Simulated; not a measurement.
The parent structure is Mg2Ge in the anti-fluorite structure (space group Fm-3m, No. 225; a = 6.364 Å).

Modification: every lattice vector is shortened by 1.42 %; the atoms relax in the strained cell.

Levels (PAW): PBEsol (420 eV, without spin-orbit coupling); r2SCAN (500 eV, without spin-orbit coupling); HSE06 (420 eV, no spin-orbit coupling).

One geometry, relaxed with PBEsol, under each level:

Notes on the quantities. hole mass: degenerate bands, along [100].

```json
[
 {"level": "PBEsol", "band gap": "zero", "electron mass": "–", "hole mass": "–", "pressure": "2.5 GPa"},
 {"level": "r2SCAN", "band gap": "0.40 eV", "electron mass": "0.53 mₑ along k, 0.19 mₑ across (at X)", "hole mass": "0.12, 0.34, 0.34 mₑ (at Γ)", "pressure": "2.7 GPa"},
 {"level": "HSE06", "band gap": "…", "electron mass": "–", "hole mass": "–", "pressure": "–"}
]
```

Give the withheld HSE06 results.


- HSE06, band gap: 0.48 eV

Single points use the geometry relaxed with PBEsol. Their cutoffs differ, which shifts pressures a little. HSE06 was sampled on its mesh, a few special points and the semilocal edge points, so its gap is an upper bound. Masses are band curvatures over ±0.01 Å⁻¹ around the edge. Along k means along the line from Γ to the band edge. Stability against distortions was not tested. The final runs are not spin-polarised. Gaps under 0.05 eV, about the width of the smearing, are given as zero. A zero or small gap of Mg2Ge can be the functional's error rather than a property of the material.
